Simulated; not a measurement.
Defect: interstitial O in Nb2O5 (C2/c), charge state -2. Level of theory: PBE, PAW (plane waves to 420 eV).

112-site cell at the relaxed PBE lattice, the Γ point alone, smearing 0.01 eV, spin-restricted, no finite-size correction. Energies are static. The charge state is imposed; whether it is stable for some Fermi level was not computed. Sites that were not tried may lie lower.

Barriers: single points on a 2×2×2 k-point mesh shifted by half a step at the bands' geometries.

Relaxed starting cell (atoms counted from 1):

```xyz
113
Lattice="12.8800 0.0000 0.0787 0.0000 9.8913 0.0000 -2.7426 0.0000 10.9468" Properties=species:S:1:pos:R:3 pbc="T T T"
Nb     4.3809     3.6439     1.3329
Nb     2.9031     3.6746     6.8580
Nb     4.2823     8.6116     1.3461
Nb     2.9302     8.5921     6.8253
Nb     0.8174     3.7296     4.1332
Nb    -0.5688     3.7301     9.5842
Nb     0.7657     8.6482     4.1151
Nb    -0.6492     8.7007     9.5910
Nb     1.4731     1.1998     1.3833
Nb     0.0758     1.1666     6.8496
Nb     1.4869     6.0990     1.3748
Nb     0.0883     6.1418     6.8653
Nb     3.5383     1.2365     4.1089
Nb     2.2177     1.2528     9.5488
Nb     3.6242     6.1852     4.0763
Nb     2.1983     6.2768     9.5602
O      2.4897     4.5610     0.7248
O      1.1026     4.6073     6.1843
O      2.4540     9.5513     0.6932
O      1.0041     9.5105     6.1844
O      2.5942     2.7932     4.8086
O      1.1817     2.7867    10.2068
O      2.5990     7.6900     4.7661
O      1.2299     7.8221    10.2326
O      3.3544     2.1161     2.0537
O      1.9123     2.1270     7.5029
O      3.3022     7.0815     2.0342
O      1.8944     7.0552     7.4922
O      1.7326     0.2878     3.4178
O      0.3725     0.3447     8.9044
O      1.8255     5.2494     3.4258
O      0.3851     5.2827     8.9030
O     -0.9476     4.4301     4.0939
O     -2.3906     4.3799     9.5819
O     -1.0244     9.3302     4.0800
O     -2.4311     9.3076     9.5366
O     -0.3264     0.5494     1.3289
O     -1.7419     0.5586     6.8086
O     -0.3195     5.4922     1.3615
O     -1.7192     5.4857     6.8257
O      0.0925     2.2125     5.3711
O     -1.2949     2.2147    10.8445
O      0.0665     7.1370     5.3608
O     -1.2561     7.1424    10.8424
O      4.9783     0.2712     0.1147
O      3.4393     0.1598     5.6001
O      4.8462     5.3404     0.1262
O      3.6246     5.1685     5.5682
O      4.3747     4.7067     2.8037
O      2.9032     4.6924     8.3429
O      4.2847     9.6334     2.8392
O      2.8703     9.6004     8.3273
O      0.8172     2.7067     2.6401
O     -0.6140     2.7268     8.0917
O      0.7807     7.6199     2.6358
O     -0.6103     7.6575     8.1064
Nb    10.7467     1.2327     1.4118
Nb     9.3259     1.2167     6.8372
Nb    10.7213     6.1364     1.4472
Nb     9.3596     6.1627     6.8734
Nb     7.1295     1.4221     4.0746
Nb     5.8638     1.2655     9.6393
Nb     7.2448     6.2346     4.1913
Nb     5.7786     6.1025     9.7673
Nb     7.7629     3.5376     1.6005
Nb     6.5308     3.7100     6.9290
Nb     7.9083     8.6498     1.4595
Nb     6.5563     8.6384     6.8938
Nb    10.0994     3.7836     4.1640
Nb     8.6798     3.7674     9.6117
Nb    10.0197     8.7386     4.1560
Nb     8.5679     8.6351     9.6275
O      8.8630     2.1449     0.7973
O      7.5260     2.1764     6.1562
O      8.9328     7.1274     0.7906
O      7.5405     7.0732     6.2209
O      9.0626     0.3902     4.7977
O      7.6572     0.3418    10.3011
O      9.0737     5.3049     4.8400
O      7.7530     5.2971    10.3017
O      9.7780     4.6287     2.1138
O      8.3660     4.6193     7.5641
O      9.7463     9.5873     2.1017
O      8.3541     9.5703     7.5287
O      8.4970     2.8161     3.4934
O      6.8423     2.8014     8.9610
O      8.2460     7.7501     3.5193
O      6.8743     7.7510     8.9947
O      5.2382     1.7447     4.5449
O      4.0400     1.8405     9.4951
O      5.4328     6.8652     4.1303
O      4.0169     6.8900     9.6058
O      6.1068     3.2899     0.5944
O      4.7255     3.0648     6.9135
O      6.0965     7.9813     1.3905
O      4.7293     7.9634     6.8743
O      6.5324     4.7078     5.4217
O      5.2557     4.7676    10.9585
O      6.5540     9.6309     5.4125
O      5.1512     9.6644    10.9129
O     11.4087     2.7166     0.1404
O     10.1075     2.7667     5.6542
O     11.4448     7.6878     0.1930
O     10.0432     7.7103     5.6492
O     10.8783     2.2471     2.8796
O      9.3346     2.2347     8.3284
O     10.7449     7.1801     2.9155
O      9.3775     7.1610     8.3659
O      7.2361     0.1534     2.7639
O      5.8547     0.2459     8.1506
O      7.2558     5.2081     2.6974
O      5.8614     5.1831     8.1856
O      6.3531     2.6433     2.7349
```
Cell charge -2.

End state 1 differs by these moves (Å; atoms that move under 0.08 Å are left out):

```tsv
atom	element	Δx	Δy	Δz
1	Nb	-0.01	-0.12	0.12
4	Nb	0.06	0.14	-0.11
12	Nb	0.11	0.06	-0.01
13	Nb	0.21	0.17	-0.18
16	Nb	0.01	-0.08	0.02
21	O	0.05	0.01	-0.07
22	O	0.06	-0.02	0.12
25	O	-0.35	0.01	-0.02
33	O	-0.10	-0.04	0.03
37	O	-0.10	-0.03	0.03
46	O	0.07	0.02	-0.08
47	O	0.11	-0.13	-0.01
49	O	-0.11	0.09	-0.04
53	O	-0.19	-0.01	0.01
61	Nb	0.01	-0.13	0.13
64	Nb	0.06	0.14	-0.11
65	Nb	0.20	0.17	-0.17
68	Nb	0.01	-0.08	0.03
72	Nb	0.11	0.06	-0.01
73	O	0.05	0.01	-0.07
74	O	0.06	-0.02	0.12
85	O	-0.34	0.01	-0.01
89	O	0.17	-0.09	0.39
90	O	0.00	0.04	0.07
93	O	0.16	-0.09	0.39
98	O	0.07	0.02	-0.08
99	O	0.11	-0.14	0.00
105	O	-0.19	-0.01	0.02
109	O	-0.10	0.08	-0.03
113	O	-1.21	-0.33	0.06
```

Problem. Give the forward and backward barriers to end state 1 at the level PBE, PAW.

Solution. forward 0.57 eV, backward 0.57 eV; at the saddle point atom 113 has neighbours Nb at 1.83, Nb at 2.28; O at 2.32, O at 2.36 Å. The saddle point's order was not checked.
